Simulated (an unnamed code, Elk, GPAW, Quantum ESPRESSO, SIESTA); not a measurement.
CoNiGe (P6_3/mmc, 6 atoms in the cell) computed with different codes at matched settings

Self-consistent single point, at a second geometry (lattice scaled by 0.98). First geometry:

```
CoNiGe
1.0
    3.99412     0.00000     0.00000
   -1.99706     3.45901     0.00000
    0.00000     0.00000     5.08234
Co Ni Ge
2 2 2
Direct
  0.00000   0.00000   0.50000
  0.00000   0.00000   0.00000
  0.33333   0.66667   0.75000
  0.66667   0.33333   0.25000
  0.33333   0.66667   0.25000
  0.66667   0.33333   0.75000
```

Shared settings, as the unnamed code writes them: kpoints.mp_grid.grid = 9 9 6; scf.occupations.method = fermi_dirac; scf.occupations.width = 0.0073 Ry. Potentials and cutoffs stand in the table.

```csv
code,model,ΔF from the first geometry (meV/atom),pressure (GPa),cutoff
SIESTA,"GGA PBEsol, numerical atomic orbitals DZP, PseudoDojo PBEsol standard norm-conserving potentials (rewritten from UPF to PSML)",1.7,7.68,grid 400 Ry
unnamed code,"PBEsol, PAW files made with PBE",-8.4,4.65,default
Quantum ESPRESSO,"PBEsol, PSlibrary PAW (PBE) pseudopotentials",3.4,6.98,50 Ry
Elk,"PBEsol, all-electron FP-LAPW, Elk's shipped species files, default APW+lo basis",-10.7,–,rgkmax 7
GPAW,"PBEsol, GPAW PAW datasets PBEsol (made by gpaw-setup)",-1.0,6.69,800 eV
```

For Quantum ESPRESSO (by 0.8 GPa) the energy change implies a higher mean pressure, against the two pressures, than for the other programs: a sign of finite-basis (Pulay) stress.

A dash marks a value that a program does not give, or that is left out as unsure.

On the unnamed code's run: spin polarisation is off.

The spread over the programs that give each value: ΔF from the first geometry within 14.1 meV/atom; pressure within 3.03 GPa.

SIESTA uses small atom-centred bases, whose incompleteness enters pressures, forces and empty levels differently from a plane-wave cutoff. Elk treats all electrons, but the usual bases taken here (sphere radii, linearisation, local orbitals, empty states) were not tested for convergence, so the values are no reference for the others. The unnamed code's pressure is given at a fixed set of plane waves, as the other plane-wave codes print theirs; with its correction for the finite basis it is 4.76 GPa. In the pressure, the unnamed code (by 2.04) lies more than 1 GPa from the median of the plane-wave programs.

The starting cell comes from a database of computed structures (which also holds hypothetical and non-ambient phases and stackings), without a prior relaxation at this level. For this run, on top of that: lattice scaled by 0.98.

Left out of this page: FLEUR (with a known weakness of the program).

Keys are those of the unnamed code.
